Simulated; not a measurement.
Start of a relaxation of fluorite-type NiSi2 (0 0 1) on silicon (0 0 1), P on 2 of 2 substrate sites at each interface (film strained to the substrate, faces as cut), prepared with a machine-learned potential:

```
CELL_PARAMETERS angstrom
      7.73575     0.00000    -0.04885
      0.00000     3.86787    -0.05586
      3.03583    -0.10473    27.07176
ATOMIC_POSITIONS crystal
  Si 0.47483 0.90485 0.06153
  Si 0.97484 0.90485 0.06153
  P  0.24149 0.03658 0.01831
  P  0.74150 0.03657 0.01830
  Si 0.68611 0.42682 0.16192
  Si 0.18611 0.42682 0.16192
  Si 0.45482 0.41289 0.11142
  Si 0.95482 0.41289 0.11142
  Si 0.39872 0.94716 0.26274
  Si 0.89872 0.94716 0.26274
  Si 0.16721 0.93585 0.21238
  Si 0.66721 0.93585 0.21238
  Si 0.61274 0.46540 0.36367
  Si 0.11274 0.46540 0.36367
  Si 0.38099 0.45556 0.31324
  Si 0.88099 0.45556 0.31324
  Si 0.32764 0.98289 0.46452
  Si 0.82764 0.98288 0.46453
  Si 0.09542 0.97374 0.41415
  Si 0.59542 0.97374 0.41415
  P  0.54682 0.48477 0.56312
  P  0.04682 0.48478 0.56312
  Si 0.31291 0.48931 0.51447
  Si 0.81290 0.48931 0.51447
  Ni 0.07699 0.81238 0.78344
  Ni 0.57703 0.81237 0.78345
  Ni 0.35658 0.28315 0.68538
  Ni 0.85659 0.28313 0.68537
  Ni 0.00789 0.83365 0.97595
  Ni 0.50788 0.83367 0.97595
  Ni 0.29461 0.28859 0.87865
  Ni 0.79462 0.28877 0.87867
  Si 0.84400 0.76527 0.73654
  Si 0.34400 0.76528 0.73655
  Si 0.09260 0.27741 0.73270
  Si 0.59260 0.27740 0.73270
  Si 0.12905 0.12626 0.63677
  Si 0.62905 0.12625 0.63677
  Si 0.88880 0.74717 0.63670
  Si 0.38879 0.74716 0.63670
  Si 0.77489 0.82556 0.93113
  Si 0.27489 0.82548 0.93112
  Si 0.02559 0.34293 0.92947
  Si 0.52556 0.34296 0.92946
  Si 0.06080 0.30728 0.83370
  Si 0.56083 0.30729 0.83370
  Si 0.80985 0.78680 0.83082
  Si 0.30985 0.78674 0.83081
```

The numbers are results of PBE (plane waves to 420 eV, PAW), not measurements. No spin–orbit coupling; the runs are not spin-polarised. Its k-point mesh 4×7×1, Fermi–Dirac width 0.05 eV.

Held fixed: cell quantities a, b, gamma; free forces relaxed under 0.04 eV/Å.

### Question
What does it relax into, and how much energy is released?

### Answer
The energy falls by 1.912 eV, and the end has space group P1.

```
CELL_PARAMETERS angstrom
      7.73367    -0.00173    -0.18563
      0.00021     3.86805    -0.04192
      2.55567    -0.00855    26.96556
ATOMIC_POSITIONS crystal
  Si 0.47589 0.81107 0.06208
  Si 0.97589 0.81107 0.06208
  P  0.23669 0.06255 0.02362
  P  0.73669 0.06254 0.02362
  Si 0.70188 0.34245 0.16263
  Si 0.20188 0.34245 0.16263
  Si 0.46441 0.31511 0.11209
  Si 0.96441 0.31511 0.11209
  Si 0.42644 0.84755 0.26386
  Si 0.92644 0.84755 0.26386
  Si 0.18892 0.84621 0.21329
  Si 0.68892 0.84621 0.21329
  Si 0.65140 0.35831 0.36499
  Si 0.15140 0.35831 0.36500
  Si 0.41384 0.35153 0.31445
  Si 0.91384 0.35153 0.31445
  Si 0.37644 0.85002 0.46595
  Si 0.87644 0.85002 0.46595
  Si 0.13880 0.86238 0.41560
  Si 0.63881 0.86238 0.41560
  P  0.60293 0.51803 0.55993
  P  0.10293 0.51801 0.55993
  Si 0.36347 0.35451 0.51666
  Si 0.86346 0.35450 0.51666
  Ni 0.04713 0.87843 0.78203
  Ni 0.54714 0.87843 0.78203
  Ni 0.32174 0.37061 0.68379
  Ni 0.82174 0.37061 0.68379
  Ni 0.99867 0.90326 0.97777
  Ni 0.49867 0.90326 0.97777
  Ni 0.27287 0.38434 0.88009
  Ni 0.77287 0.38434 0.88009
  Si 0.80960 0.87195 0.73190
  Si 0.30960 0.87195 0.73190
  Si 0.05970 0.37641 0.73247
  Si 0.55970 0.37641 0.73247
  Si 0.08531 0.21323 0.63132
  Si 0.58531 0.21323 0.63132
  Si 0.83483 0.84268 0.63352
  Si 0.33483 0.84268 0.63352
  Si 0.76022 0.88833 0.93093
  Si 0.26022 0.88833 0.93092
  Si 0.01025 0.40021 0.93087
  Si 0.51025 0.40021 0.93087
  Si 0.03483 0.38192 0.83192
  Si 0.53483 0.38192 0.83192
  Si 0.78508 0.88120 0.83096
  Si 0.28508 0.88119 0.83096
```
